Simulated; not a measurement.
CeC2 (I4/mmm, No. 139; cell taken from a computed entry), treated with r²SCAN+rVV10 (plane waves, PAW).

Settings: plane-wave cutoff 500 eV, 14×14×14 k mesh, Fermi–Dirac smearing 0.05 eV, no spin polarisation, scalar-relativistic PAW data made under PBE.

Computed at the level's own relaxed cell.

Problem. Estimate the volume per atom, lattice parameter a and c axis length that the calculation returns.

Solution. 
volume per atom: 14.73 Å³/atom
lattice parameter a: 3.750 Å
c axis length: 6.284 Å

Note: the relaxation could not lower the start's symmetry, so the cell can be a saddle point above a distorted one; the 4f shell is treated without U or exact exchange, so its levels and filling can be wrong. Real CeC2 has local 4f moments on Ce, which this non-magnetic run leaves out; 4f electrons that take part in bonding instead can make the cell too small.

Spin–orbit coupling is not included.

The computed numbers hold no vibrational or temperature effects.

Computing time: about 100 core-seconds (a rough figure).

The program is a quantum-chemistry and plane-wave code.
